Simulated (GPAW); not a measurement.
Input and output of a self-consistent single point for WSi2 (I4mm, 3 atoms in the cell) (GPAW).

Computed with PBE, GPAW PAW datasets PBE (gpaw-data 1.0.1) (plane waves; GPAW).

```
CELL_PARAMETERS angstrom
     -1.60018     1.60018     3.90326
      1.60018    -1.60018     3.90326
      1.60018     1.60018    -3.90326
ATOMIC_POSITIONS crystal
  Si 0.67141 0.67141 0.00000
  Si 0.33500 0.33500 0.00000
  W  0.00000 0.00000 0.00000
```

Reference input (self-consistent single point, DFT PBE, plane waves, GPAW PAW datasets PBE (gpaw-data 1.0.1)): mode = pw; ecut = 550 eV; xc = PBE; kpts = 7 7 7; mesh shift (steps) = 0 0 0; occupations.name = methfessel-paxton; occupations.width = 0.1 eV; occupations.order = 0; nbands = -11; symmetry.symmorphic = false; symmetry.tolerance = 0.0005; maxiter = 150. This run's input differs from it in these lines:

```diff
@@ -17,3 +17,3 @@
             occupations={'name': 'methfessel-paxton', 'width': 0.1, 'order': 0},
-            nbands=-11,
+            nbands=-4,
             symmetry={'symmorphic': False, 'tolerance': 0.0005},
```

Output (repeated stretches shortened):

```
     iter     time        total  log10-change:
                         energy   eigst   dens
iter:   1 --:--:--   -23.315075
iter:   2 --:--:--   -23.372953   -1.04  -1.20
iter:   3 --:--:--   -23.374744   -1.33  -1.21
iter:   4 --:--:--   -23.473413   -1.84  -1.81
iter:   5 --:--:--   -23.345102   -1.65  -1.72
iter:   6 --:--:--   -23.381650   -2.52  -2.20
iter:   7 --:--:--   -23.353051   -2.82  -2.00
iter:   8 --:--:--   -23.342097   -1.94  -2.15
iter:   9 --:--:--   -23.340769   -3.02  -2.39
iter:  10 --:--:--   -23.339428c  -3.96  -2.74
iter:  11 --:--:--   -23.339407c  -3.87  -3.19
iter:  12 --:--:--   -23.339359c  -5.43  -3.37
iter:  13 --:--:--   -23.339360c  -5.58  -3.54
iter:  14 --:--:--   -23.339356c  -6.53  -3.61
iter:  15 --:--:--   -23.339362c  -5.26  -3.66
iter:  16 --:--:--   -23.339356c  -5.36  -3.67
iter:  17 --:--:--   -23.339353c  -7.31  -3.88
iter:  18 --:--:--   -23.339352c  -6.03  -3.94
iter:  19 --:--:--   -23.339355c  -5.70  -3.95
iter:  20 --:--:--   -23.339353c  -7.58c -3.93
iter:  21 --:--:--   -23.339354c  -7.51c -4.02c
Converged after 21 iterations.

Dipole moment: (0.000000, -0.000000, 0.159207) |e|*Ang

Energy contributions relative to reference atoms: (reference = -454544.360156)

Kinetic:        +23.852688
Potential:      -19.380427
External:        +0.000000
XC:             -27.725357
Entropy (-ST):   -0.001662
Local:           -0.085427
SIC:             +0.000000
--------------------------
Free energy:    -23.340185
Extrapolated:   -23.339354

Showing only first 2 kpts
 Kpt  Band  Eigenvalues  Occupancy
  0     9      9.94243    2.00000
  0    10     13.58721    0.00000
  0    11     15.59053    0.00000
  0    12     16.14292    0.00000

  1     9     10.97860    2.00000
  1    10     11.29543    2.00000
  1    11     15.32602    0.00000
  1    12     16.53350    0.00000

Fermi level: 12.79015

No gap
No difference between direct/indirect transitions
Energy (eV): -23.339354

Forces in eV/Ang:
  0 Si    0.00000    0.00000   -0.60781
  1 Si    0.00000    0.00000    0.21140
  2 W    -0.00000   -0.00000    0.39342

Stress tensor:
    -0.039707     0.000000     0.000000
     0.000000    -0.039707     0.000000
     0.000000     0.000000    -0.041590
Stress (GPa, Voigt): [-6.3617 -6.3617 -6.6635  0.      0.      0.    ]
```

The run converged in 21 iterations. GPAW prints stress with tension positive. Against the reference run the free energy is nearly the same (within 1 meV/atom), the pressure moves little (6.42 to 6.46 GPa) and the largest force goes from 0.620 to 0.608 eV/Å. Empty bands don't enter the density, so these small shifts are what the SCF thresholds leave over, not a physical effect of the band count. Only the occupied bands were converged, so printed empty levels can be off: band 12 at the first k-point lies at 16.14 eV here and at 15.65 eV in the reference run.

The starting cell has typed, rounded lattice constants, without a prior relaxation at this level. Its lattice was rescaled by up to half a per cent. One atom was moved a little off its site on purpose. Spin polarisation is off. With a pressure of about 6 GPa the cell is away from its equilibrium volume at this level.
